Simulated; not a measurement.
Consider MoSi2 (space group I4/mmm, No. 139; a = 3.217 Å, c = 7.875 Å; relaxed with 0.1 eV smearing). Axes: x, y, z lie along a, b, c of the conventional cell.

Structures relaxed with PBE, spin-orbit coupling left out.

Base:

Simulated powder pattern, Co Kα, λ = 1.79026 Å (kinematic, ideal powder, no thermal factors, no anomalous dispersion; the 10 strongest lines at most, above 2 %, up to 2θ = 90°):

```tsv
2θ (°)	I/Imax (%)	hkl
26.28	33	(002)
34.99	61	(101)
46.35	71	(110)
52.23	100	(103)
54.06	19	(112)
67.63	23	(200)
73.91	7.5	(202)
73.93	6.8	(114)
78.47	12	(211)
78.52	6.7	(105)
```

After one change:

Simulated powder pattern, Co Kα, λ = 1.79026 Å (kinematic, ideal powder, no thermal factors, no anomalous dispersion; the 14 strongest lines at most, above 2 %, up to 2θ = 90°):

```tsv
2θ (°)	I/Imax (%)
27.14	33
36.15	63
47.93	72
54.04	100
55.95	18
55.98	4.5
70.12	23
76.71	7.3
76.74	7.1
81.52	12
81.57	6.4
89.50	6.5
```

Task: Which of these changes matches the shifts?
A. tensor shear ε_yz = +0.98 %
B. isotropic strain −0.81 %
C. biaxial strain +0.99 %, plane normal [001]
D. isotropic strain −3.12 %

Result: D, isotropic strain −3.12 %. Its volume per atom is 12.35 Å³ against 13.58 Å³, and its space group is I4/mmm (No. 139).

Relaxations keep the symmetry of their start, so a distortion to a lower symmetry or another phase is not found.
